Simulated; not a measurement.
CsCl-type PdIn was calculated with LDA (plane waves, PAW).

Settings: plane-wave cutoff 520 eV, 20×20×20 k mesh, Fermi–Dirac smearing of a width set by the program, scalar-relativistic PAW data made under PBE.

Cell (relaxed at this level):

InPd is modelled in the cubic space group Pm-3m (No. 221), the CsCl type structure, Pearson symbol cP2. Cell: a = 3.214 Å, b = 3.214 Å, c = 3.214 Å, α = 90.00°, β = 90.00°, γ = 90.00°. In on 1b is surrounded by 8 Pd at 2.784 Å and 6 In at 3.214 Å. Pd on 1a is coordinated by 8 In at 2.784 Å and 6 Pd at 3.214 Å. (Neighbours: up to the widest gap in distance over summed covalent radii, below 1.35, at either atom.)

Question: Predict the elastic constant C44, Young modulus, polycrystal shear modulus (Hill average), elastic constant C11 and elastic constant C12.

Answer: 
- elastic constant C44: 60.0 GPa
- Young modulus: 98.2 GPa
- polycrystal shear modulus (Hill average): 35.3 GPa
- elastic constant C11: 172 GPa
- elastic constant C12: 140 GPa

Elastic constants are with the ions relaxed.

Spin–orbit coupling is not included.

Computing time: roughly 2.9 core-minutes.
